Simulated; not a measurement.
Candidates (primitive cells; geometry: cell and atoms relaxed with PBEsol):
A. Li₂O₂ (P6_3/mmc), a = b = 3.1231 Å, c = 7.5645 Å, α = β = 90.00°, γ = 120.00°
B. HfO₂ (P2_1/c), a = 5.096 Å, b = 5.177 Å, c = 5.271 Å, α = γ = 90.00°, β = 99.62°
C. Cs2O (R-3m), a = b = c = 7.323 Å, α = β = γ = 32.60°
D. SrTiO3 (Pm-3m), a = b = c = 3.8911 Å, α = β = γ = 90.00°
E. CdIn2O4 (Fd-3m), a = 6.4990 Å, b = 6.4990 Å, c = 6.4990 Å, α = 60.00°, β = 60.00°, γ = 60.00°

**Question.** Rank these by electron conductivity mass (lowest first), as PBEsol, rigid bands run with an electronic-structure code gives it.

**Answer.** E (0.170 mₑ), C (0.38 mₑ), D (0.62 mₑ), A (0.96 mₑ), B (1.41 mₑ)

Masses are for dilute carriers at 300 K, harmonic means over directions unless an axis is named. Spin-orbit coupling is left out.

Formula and space group known from diffraction (Crystallography Open Database), not checked to be the room-temperature form: CdIn2O4 (Fd-3m), Cs2O (R-3m), Li2O2 (P6_3/mmc).
